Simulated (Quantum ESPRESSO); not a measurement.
**Convergence series on Sr₅Ir₂N₆ (C2/c, 26 atoms in the cell)**

```xyz
26
Lattice="5.2357 -3.5938 0.0000 5.2357 3.5938 0.0000 -3.0453 0.0000 12.7461" Properties=species:S:1:pos:R:3 pbc="T T T"
Sr     2.8081     1.7357    12.7455
Sr     4.6181    -1.7357     0.0006
Sr     3.0954     1.7357     6.3737
Sr     4.3307    -1.7357     6.3724
Sr    -0.5075    -0.8224     9.1843
Sr     7.9336     0.8224     3.5618
Sr     6.4110    -0.8224     9.9348
Sr     1.0152     0.8224     2.8113
Sr     2.9517    -0.8778     9.5596
Sr     4.4744     0.8778     3.1865
Ir     6.3465     0.4844     7.0596
Ir     1.0796    -0.4844     5.6865
Ir    -0.4430     0.4844    12.0596
Ir     7.8692    -0.4844     0.6865
N      8.0150     0.3191     7.9726
N     -0.5889    -0.3191     4.7735
N     -2.1115     0.3191    11.1466
N      9.5377    -0.3191     1.5995
N      4.7633     0.2986     8.1579
N      2.6628    -0.2986     4.5882
N      1.1401     0.2986    10.9613
N      6.2860    -0.2986     1.7848
N      1.2585    -0.0993     7.4755
N      6.1676     0.0993     5.2706
N      4.6449    -0.0993    11.6437
N      2.7812     0.0993     1.1024
```

Computed with PBEsol, GBRV 1.5 ultrasoft (PBESOL) pseudopotentials (plane waves; Quantum ESPRESSO 7.5).

The starting cell comes from a database of computed structures (which also holds hypothetical and non-ambient phases and stackings), without a prior relaxation at this level. Spin polarisation is off. In the base run, with a pressure of about -5 GPa the cell is away from its equilibrium volume at this level.

Held fixed: occupations = smearing; smearing = gaussian; degauss = 0.0099958 Ry; potentials = {Sr: sr_pbesol_v1.uspp.F.UPF, Ir: ir_pbesol_v1.2.uspp.F.UPF, N: n_pbesol_v1.2.uspp.F.UPF}; K_POINTS = automatic 3 3 2 0 0 0; conv_thr = 1e-10 Ry; mixing_beta = 0.5. Moved along with it: ecutrho.

ΔF is the free energy per atom less that of the last row (46 Ry).

The series runs over ecutwfc = 16 Ry; 20 Ry; 24 Ry; 28 Ry; 32 Ry; 36 Ry; 40 Ry; 46 Ry.

### Question
From which setting on does the pressure stay within 0.5 GPa of the last one?

### Answer
From ecutwfc = 40 Ry on; the one before it is off by 0.64 GPa. Only the last setting checks this, so the series should go further.

### Question
From which setting on does the largest force stay within 0.02 eV/Å of the last one?

### Answer
From ecutwfc = 28 Ry on; the one before it is off by 0.056 eV/Å. The value it settles on is 0.585 eV/Å at this level of theory and with the other settings as held.

| ecutwfc | ΔF (meV/atom) | pressure (GPa) | largest force (eV/Å) | plane waves | iterations |
|---|---|---|---|---|---|
| 16 Ry | 3767.3 | -115.69 | 1.399 | 3538 | 16 |
| 20 Ry | 1056.9 | -43.26 | 0.909 | 4916 | 16 |
| 24 Ry | 314.4 | -17.72 | 0.640 | 6460 | 17 |
| 28 Ry | 98.4 | -9.04 | 0.602 | 8123 | 17 |
| 32 Ry | 33.0 | -6.33 | 0.600 | 9918 | 17 |
| 36 Ry | 9.8 | -5.30 | 0.588 | 11829 | 17 |
| 40 Ry | 2.1 | -4.82 | 0.585 | 13876 | 17 |
| 46 Ry | 0.00 | -4.66 | 0.585 | 17087 | 17 |
